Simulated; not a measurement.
A periodic model of amorphous Ti24Si24:

```
CELL_PARAMETERS angstrom
      9.14937    -0.00646    -0.04549
     -0.00646     8.75870     0.17480
     -0.04549     0.17480     9.15910
ATOMIC_POSITIONS crystal
  Ti 0.97548 0.13448 0.76427
  Ti 0.77752 0.10777 0.04561
  Ti 0.23710 0.38193 0.19305
  Ti 0.51370 0.62049 0.08698
  Ti 0.21617 0.78694 0.09274
  Ti 0.54239 0.20170 0.24079
  Ti 0.56264 0.48440 0.40839
  Ti 0.75695 0.43153 0.81169
  Ti 0.54777 0.06686 0.53653
  Ti 0.91454 0.32866 0.25426
  Ti 0.80422 0.29593 0.53954
  Ti 0.92144 0.61253 0.50624
  Ti 0.41583 0.78346 0.58310
  Ti 0.95058 0.59728 0.01733
  Ti 0.62329 0.82864 0.33839
  Ti 0.95227 0.85981 0.26853
  Ti 0.05647 0.10802 0.44839
  Ti 0.65190 0.85552 0.83729
  Ti 0.83586 0.93137 0.58764
  Ti 0.24733 0.25755 0.76669
  Ti 0.12819 0.76223 0.76595
  Ti 0.48328 0.34101 0.93487
  Ti 0.31541 0.98379 0.32611
  Ti 0.28172 0.52420 0.61678
  Si 0.38776 0.81148 0.87137
  Si 0.25738 0.53886 0.92927
  Si 0.08048 0.10140 0.16778
  Si 0.00139 0.31107 0.97837
  Si 0.86982 0.69926 0.76660
  Si 0.78456 0.59870 0.25994
  Si 0.32408 0.14163 0.06465
  Si 0.33838 0.26178 0.44930
  Si 0.67471 0.68584 0.59299
  Si 0.51018 0.58877 0.78240
  Si 0.70289 0.39768 0.09126
  Si 0.02741 0.45715 0.73530
  Si 0.35609 0.67061 0.32952
  Si 0.13598 0.81006 0.48706
  Si 0.74438 0.80498 0.08909
  Si 0.08369 0.38506 0.47359
  Si 0.51915 0.33243 0.65521
  Si 0.51313 0.94473 0.09125
  Si 0.96553 0.90229 0.96658
  Si 0.77722 0.08246 0.35277
  Si 0.19710 0.00789 0.88583
  Si 0.69339 0.14090 0.76728
  Si 0.26556 0.01774 0.61935
  Si 0.07645 0.59677 0.27750
```

Calculation: PBE, scalar-relativistic without spin-orbit coupling (plane waves to 420 eV, PAW). Neutral PBE cell, which sets pressure and energy: sampling: a 2×2×2 Γ-centred mesh; Fermi-Dirac width 0.1 eV; no spin polarisation.

It comes from a melt-quench run on a machine-learned potential (CHGNet), relaxed afterwards by DFT. The hot cell started wider than the set density and was brought back towards it in steps. It is the lowest in DFT energy of 2 quenches. It is a model cell: composition and starting density were chosen by hand, and all elements were melted together. No dispersion term was used. Its density started from a set value of 3.90 and ended at 4.13 g/cm³. Cooling (nominally 200 K/ps over its main leg) ran many orders faster than in experiment, which tends to leave more defects and strain. Values belong to this one cell and scatter from quench to quench. Volume and shape were free in the relaxation.

### Question
Give the pressure and the spacing of the highest filled and lowest empty levels.

### Answer

```yaml
Pressure on a 2×2×2 Γ-centred mesh: 0.07 GPa
Largest force and stress component on that mesh (the relaxation ran on one k-point at (1/4, 1/4, 1/4)): 0.22 eV/Å and 0.3 GPa
Gap on a 2×2×2 Γ-centred mesh (PBE): none (filled and empty bands overlap slightly, as in a metal)
```

Cut-offs for bonds: Ti-Ti 3.96 Å, Ti-Si 3.34 Å, Si-Si 2.74 Å.
